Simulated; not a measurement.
Starting geometry of a relaxation of a model of amorphous C91 on fcc Cu (111), as a machine-learned potential (CHGNet) left it. It is a model cell: composition and starting density were chosen by hand.

```xyz
139
Lattice="7.7004 0.0000 0.0000 0.0000 8.8917 0.0000 0.0000 0.0000 19.0153" Properties=species:S:1:pos:R:3 pbc="T T T"
Cu     7.6380     1.5945     0.3008
Cu     1.2389     3.7755     0.4117
Cu     7.6715     6.0120     0.3870
Cu     1.2917     8.2775     0.4755
Cu     2.4804     1.6463     0.5434
Cu     3.8363     3.7992     0.4644
Cu     2.4239     6.0352     0.4540
Cu     3.8748     8.1694     0.3469
Cu     5.0864     1.5941     0.5842
Cu     6.4295     3.7549     0.4017
Cu     5.2215     6.0778     0.1469
Cu     6.3979     8.3117     0.2102
Cu     1.2707     0.8096     2.5028
Cu     0.0192     2.9934     2.4225
Cu     1.2814     5.2578     2.4410
Cu     0.0364     7.4771     2.4166
Cu     3.8432     0.7386     2.4941
Cu     2.5980     3.0601     2.4820
Cu     3.9113     5.3078     2.3931
Cu     2.5984     7.4624     2.4806
Cu     6.4615     0.7661     2.4662
Cu     5.1742     3.0324     2.4727
Cu     6.4396     5.2614     2.3620
Cu     5.1942     7.4668     2.3227
Cu     0.1068     0.0017     4.5720
Cu     1.3543     2.2522     4.5039
Cu     0.0693     4.5200     4.4435
Cu     1.4295     6.7220     4.5692
Cu     2.6405     8.8819     4.5385
Cu     3.9535     2.2047     4.4410
Cu     2.6702     4.5513     4.4166
Cu     3.9523     6.6984     4.5002
Cu     5.2306     8.8811     4.5051
Cu     6.5344     2.2171     4.5133
Cu     5.2819     4.5180     4.3864
Cu     6.5239     6.7360     4.4305
Cu     0.1230     1.4239     6.6452
Cu     1.3912     3.7988     6.3540
Cu     0.1803     5.9690     6.4784
Cu     1.5431     8.1261     6.7690
Cu     2.7496     1.4074     6.4499
Cu     4.0734     3.7423     6.2389
Cu     2.7947     5.8993     6.8279
Cu     4.0066     8.0901     6.5630
Cu     5.2930     1.4337     6.5253
Cu     6.5810     3.6854     6.4752
Cu     5.3102     5.9389     6.4474
Cu     6.4990     8.1126     6.5871
C      7.5427     7.0741    13.5763
C      6.3154     3.4395     8.9843
C      1.7606     3.3269     8.2577
C      0.8983     1.4415    16.4645
C      1.1164     7.5510    13.4071
C      4.0198     5.0555    17.9254
C      6.8165     1.0071    13.2864
C      4.8677     4.2611    17.0568
C      5.4816     1.1686    11.0912
C      2.6165     8.4218    17.8894
C      5.4031     1.1704    17.0642
C      1.9841     7.7389    16.8649
C      6.5856     5.9293    17.6055
C      1.7914     2.4754    11.8905
C      2.2166     1.7321    16.7727
C      7.6914     6.8000     8.2078
C      6.5672     0.6140    17.6255
C      3.6459     1.9532     8.4707
C      2.2848     6.3381    16.4302
C      5.1493     4.3442    13.3793
C      4.3316     0.8479     9.0367
C      0.1366     0.3273    17.0618
C      5.7388     0.9637     9.6214
C      7.1646     5.7564    13.1600
C      2.2792     2.0511    13.3099
C      0.5967     7.8957    17.0098
C      4.3420     1.0986    17.9470
C      4.3213     3.1609    16.4423
C      2.0902     3.8599    15.6479
C      3.5060     2.5643    13.8836
C      4.3337     1.7160    14.5972
C      4.2246     1.7803    11.4539
C      7.4532     8.1398     8.6210
C      6.6764     2.6902    15.6796
C      2.8042     1.5218    11.2128
C      3.9366     6.9461    14.5109
C      7.3852     4.3681     9.0694
C      4.8948     5.1957     9.5649
C      0.6470     0.2624     8.2166
C      5.8433     0.0636    13.8909
C      1.3397     1.1543     9.2125
C      5.4562     7.4442     9.9134
C      1.6236     0.8999    13.7841
C      5.7236     3.6003    12.2842
C      5.8598     5.4836    13.6976
C      6.2313     4.7004    16.9773
C      7.4932     8.8789    10.9313
C      0.1489     4.8248    12.3370
C      2.8919     5.7209    17.6864
C      3.0696     6.0262    15.1696
C      0.2050     1.2338    14.0789
C      1.4867     5.0462    11.7938
C      0.0685     1.8723    15.3144
C      6.2768     7.6691    14.0471
C      7.1565     3.6036    12.0220
C      0.3260     2.2337     9.8152
C      6.8530     1.1432    11.7816
C      2.0761     8.5091    13.9809
C      2.0756     6.3520    11.4904
C      4.0440     7.6244    10.2058
C      2.2028     0.4604    10.2838
C      2.2220     3.8842    11.5626
C      2.9957     4.7006    14.8470
C      5.2346     2.1840    15.8190
C      7.6706     6.5776    16.9961
C      0.8009     4.3917    16.0822
C      2.9667     0.9005    17.6652
C      5.3084     6.6550    14.2655
C      0.7800     3.5374     9.2068
C      0.1885     2.3639    11.4425
C      3.8584     3.9891    13.9286
C      3.8891     5.2596    10.5274
C      5.0780     4.0154     8.8370
C      5.8637     6.1764     9.5418
C      7.1395     3.8697    16.2602
C      3.9889     3.3769     8.2718
C      0.9371     5.7220    16.4037
C      3.2651     6.4674    10.7225
C      4.4879     0.3765    14.2012
C      2.8459     2.9402    16.3828
C      2.2472     1.9661     8.3774
C      6.6542     2.0912     9.2411
C      1.5019     7.4965    12.0229
C      4.5811     3.1138    11.5544
C      3.4736     8.2467    14.2019
C      3.5456     4.0581    11.2039
C      2.8607     4.1465     7.8539
C      3.4825     8.7917     9.7001
C      6.5145     8.5149     9.7567
C      1.1175     8.5205    11.0266
C      7.1291     5.7932     8.9823
```

Level of theory: PBE, scalar-relativistic without spin-orbit coupling (plane waves to 420 eV, PAW). Sampling: a 2×2×1 Γ-centred mesh; Fermi-Dirac width 0.1 eV; no spin polarisation. The cell may change along c alone.

Cut-offs for bonds: Cu-Cu 3.04 Å, Cu-C 2.50 Å, C-C 1.82 Å.

What does the relaxation do?

The energy falls by 30 meV/atom in 27 steps, and the largest force component goes from 2.41 to 0.016 eV/Å. Self-consistency was reached. The volume changes by +3.6 %, to 1349.3 Å³ (the energy change holds a step of up to some meV/atom where a fresh plane-wave basis is taken at the new cell). Stress components of up to 3.7 GPa stay. Mean coordination at one set of cut-offs (metal atoms count anions alone where O, N, F or Cl are present; crystal and film together): Cu 11.06 to 11.04, C 3.31 to 3.34.

Which 12 atoms move most, and how (Å, apart from the cell's own change and a common shift)?


```tsv
atom	dx	dy	dz
C75	-0.35	-0.50	-0.33
C58	0.22	0.22	-0.49
C115	-0.34	0.22	0.12
C63	-0.26	0.20	0.07
Cu9	0.13	0.01	-0.30
C57	0.00	0.32	-0.03
C65	-0.23	-0.18	-0.13
C59	-0.20	-0.18	-0.13
C80	-0.13	-0.23	0.14
C132	0.16	-0.24	-0.02
Cu1	0.13	0.03	0.22
C51	0.15	0.04	0.16
```
